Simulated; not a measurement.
Effect of isotropic strain +0.65 % on PbS

The reference is PbS (space group Cmcm, No. 63; a = 4.129 Å, b = 11.735 Å, c = 4.259 Å; a cell from a computed database, its experimental status unchecked; a layered crystal in which each Pb has five close S neighbours).

Perturbation: every lattice vector is stretched by 0.65 %; the atoms relax in the strained cell.

All numbers come from r2SCAN+rVV10 (PAW; 500 eV plane waves; scalar-relativistic without spin-orbit coupling). Settings: 9×9×8 k-points, 0.05 eV Fermi–Dirac smearing.

```json
[
 {"quantity": "space group", "base": "Cmcm (No. 63)", "changed": "Cmcm (No. 63)", "shift": "–"},
 {"quantity": "shortest interatomic distance", "base": "2.682 Å", "changed": "2.681 Å", "shift": "-0.001 Å"},
 {"quantity": "energy relative to the base (free energy F)", "base": "0 meV/atom", "changed": "+1.3 meV/atom", "shift": "+1.3 meV/atom"},
 {"quantity": "pressure (mean of the normal stresses, compression positive)", "base": "0.00 GPa", "changed": "-0.81 GPa", "shift": "-0.81 GPa"},
 {"quantity": "band gap", "base": "1.34 eV", "changed": "1.41 eV", "shift": "+0.07 eV"},
 {"quantity": "gap character", "base": "indirect, k = (0.444, -0.444, 3/8) in the run's primitive reciprocal basis → a point near Y, on the line Y–C_0", "changed": "indirect, k = (0.444, -0.444, 3/8) in the run's primitive reciprocal basis → a point near Y, on the line Y–C_0", "shift": "–"},
 {"quantity": "smallest direct gap", "base": "1.49 eV", "changed": "1.51 eV", "shift": "+0.02 eV"},
 {"quantity": "mean gap deformation potential ΔEg/Δln V", "base": "–", "changed": "+3.8 eV", "shift": "–"},
 {"quantity": "width of the top valence band", "base": "2.19 eV", "changed": "2.11 eV", "shift": "-0.08 eV"},
 {"quantity": "largest internal atomic displacement", "base": "–", "changed": "0.015 Å", "shift": "–"}
]
```

Final structure:

```
PbS
1.0
    2.07812    -5.90566     0.00000
    2.07812     5.90566     0.00000
    0.00000     0.00000     4.28692
Pb S
2 2
Direct
  0.87112   0.12888   0.75000
  0.12888   0.87112   0.25000
  0.64412   0.35588   0.75000
  0.35588   0.64412   0.25000
```

Cost of the whole job for the changed cell (relaxation, final SCF and bands): roughly 4 core-minutes.

Spin-orbit coupling, missing from the scalar runs, can matter with Pb. Whether these cells are dynamically stable was not tested. This is not the structure that PbS has at room temperature and ambient pressure.
